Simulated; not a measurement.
## Pressure series in KNbO3

The reference is KNbO$_{3}$ in the cubic perovskite structure (space group Pm-3m, No. 221).

```xyz
5
Lattice="4.0264 0.0000 0.0000 0.0000 4.0264 0.0000 0.0000 0.0000 4.0264" Properties=species:S:1:pos:R:3 pbc="T T T"
K      0.0000     0.0000     0.0000
Nb     2.0132     2.0132     2.0132
O      0.0000     2.0132     2.0132
O      2.0132     2.0132     0.0000
O      2.0132     0.0000     2.0132
```

Cell and atoms are relaxed at each pressure.

The values are results of Kohn–Sham DFT with the PBE functional, run with PAW and 420 eV plane waves, spin-orbit coupling left out, not measurements.

| case | smallest direct gap | volume per atom |
|---|---|---|
| base | 2.18 eV | 13.06 Å³ |
| pressure −2 GPa | 2.16 eV | 13.21 Å³ |
| pressure −1 GPa | 2.17 eV | 13.13 Å³ |
| pressure 7 GPa | 2.25 eV | 12.59 Å³ |
| pressure 15 GPa | 2.31 eV | 12.14 Å³ |
| pressure 30 GPa | 2.37 eV | 11.48 Å³ |
| pressure 50 GPa | 2.40 eV | 10.82 Å³ |
| pressure 75 GPa | 2.37 eV | 10.20 Å³ |
| pressure 100 GPa | 2.30 eV | 9.71 Å³ |

Load acts through the strain it causes; cell and atoms are relaxed under it. Stability against distortions was not tested. Competing high-pressure phases were not computed. Many cubic perovskites are stable only at high temperature; tilts and polar distortions were not tested. This is not the structure that KNbO3 has at room temperature and ambient pressure.
